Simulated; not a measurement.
SrTiO₃ (Pm-3m), PBE, rigid bands: Condition of this run: functional PBE, cell relaxed with it. band gap 1.84 eV, N_c = 8.81e19 cm⁻³ and N_v = 3.18e20 cm⁻³ at 300 K, conductivity masses of 0.670 mₑ (electrons) and 1.92 mₑ (holes). Take k_BT = 0.02585 eV.

### Question
A film of it is 2 nm thick. Estimate the confinement energies in an infinite well.

### Answer
ħ²π²/(2m t²) = 0.376 eV·nm²/(m/mₑ × t²) gives 140 meV for electrons and 49.0 meV for holes, so the gap would widen to about 2.03 eV. Finite barriers and nonparabolic bands lower this, and with several valleys or bands the heaviest mass along the normal sets the lowest level, not this average.

### Question
Find the intrinsic carrier density and the intrinsic Fermi level.

### Answer
n_i = √(N_c N_v) exp(−E_g/2k_BT) = 1.67e20 × exp(−35.59) = 5.9e4 cm⁻³. The level lies (k_BT/2) ln(N_v/N_c) = 17 meV from mid-gap (positive towards the conduction band). Each 0.1 eV added to the gap lowers n_i by a factor of 6.9.

### Question
What thermal injection velocity √(2k_BT/πm) limits a ballistic channel?

### Answer
6.57e6 cm/s for electrons and 3.88e6 cm/s for holes, a ratio of √(m_h/m_e) = 1.69, for dilute carriers.

Rigid, parabolic bands with the computed gap, which PBE puts well below the measured one, so the real intrinsic density is many orders of magnitude lower; masses take one relaxation time for all states. Spin-orbit coupling is left out; it splits the Ti 3d conduction-band minimum, so N_c comes out somewhat high without it.
